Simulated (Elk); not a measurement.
Short convergence ladders for TiC (I4mm, 2 atoms in the cell)

```
CELL_PARAMETERS angstrom
      0.00000     2.15850     2.15850
      2.15850     0.00000     2.15850
      2.15850     2.15850     0.00000
ATOMIC_POSITIONS crystal
  Ti 0.01158 0.01158 0.98842
  C  0.50000 0.50000 0.50000
```

Base method: PBE, all-electron FP-LAPW, Elk's shipped species files, default APW+lo basis (Elk).

Base settings: xctype = 20; rgkmax = 7; stype = 3; swidth = 0.00367493 Ha; ngridk = 6 6 6; rmtscf = 0.89.

Core times come from one kind of shared machine, to one figure; runs under 30 s give none.

**Shifted k-point meshes**

In this ladder: vkloff = 0.5 0.5 0.5.

Only quantities that move along the ladder and can be compared are tabulated.

```csv
ngridk,free energy less the last step's (meV/atom),core time / last (rough)
2 2 2,-86.98,–
4 4 4,14.10,–
6 6 6,3.62,0.4
8 8 8,0.53,0.8
9 9 9,0.00,1
```

Coarsest ngridk that holds the free energy within 2 meV/atom of the last step, with all finer ones: 8 8 8; the step before is off by 3.6 meV/atom.

**The k-point mesh at a smearing width of 0.05 eV**

In this ladder: swidth = 0.00183747 Ha.

The second cell is the first with its lattice scaled by 0.98.

Only quantities that move along the ladder and can be compared are tabulated.

```tsv
ngridk	free energy less the last step's (meV/atom)	energy of the compressed cell less the first (meV/atom)
5 5 5	16.57	50.46
6 6 6	3.94	51.85
7 7 7	3.32	49.00
8 8 8	1.19	50.34
12 12 12	0.00	50.45
```

Coarsest ngridk that holds the energy of the compressed cell less the first within 0.5 meV/atom of the last step, with all finer ones: 8 8 8; the step before is off by 1.4 meV/atom.

Coarsest ngridk that holds the free energy within 5 meV/atom of the last step, with all finer ones: 6 6 6; the step before is off by 17 meV/atom.

On the base run: the starting cell has typed, rounded lattice constants, without a prior relaxation at this level. Its lattice was rescaled by up to half a per cent. One atom was moved a little off its site on purpose. Spin polarisation is off. Values depend on the basis (sphere radii, cutoffs, local orbitals), which need not be converged. Without a gap this mesh is coarse (it stands for a supercell whose shortest vector is 18 Å).
